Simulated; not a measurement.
A structure of GaSe on GaSe (facing Se atop Se, which symmetry holds and which is mostly a maximum against sliding) off equilibrium:

```xyz
8
Lattice="3.7709 0.0000 0.0000 -1.8855 3.2657 0.0000 0.0000 0.0000 30.7000" Properties=species:S:1:pos:R:3 pbc="T T T"
Se     1.8855     1.0886     9.0000
Ga     0.0000     2.1771    10.1700
Ga     0.0000     2.1771    12.6300
Se     1.8855     1.0886    13.8000
Se     1.8855     1.0886    16.9000
Ga     0.0000     0.0000    18.0700
Ga     0.0000     0.0000    20.5300
Se     1.8855     1.0886    21.7000
```

The numbers are results of PBE+D3(BJ) (plane waves to 420 eV, PAW), not measurements. Scalar-relativistic, without spin–orbit coupling. Its k-point mesh 9×9×1, Fermi–Dirac width 0.01 eV. A dipole correction is on.

**Question.** What forces act on the atoms (eV/Å, in the order given)?

**Answer.** 
```tsv
atom	Fx	Fy	Fz
Se1	0.000	0.000	-0.076
Ga2	0.000	0.000	0.163
Ga3	0.000	0.000	-0.319
Se4	0.000	0.000	-0.521
Se5	0.000	0.000	0.521
Ga6	0.000	0.000	0.318
Ga7	0.000	0.000	-0.163
Se8	0.000	0.000	0.076
```
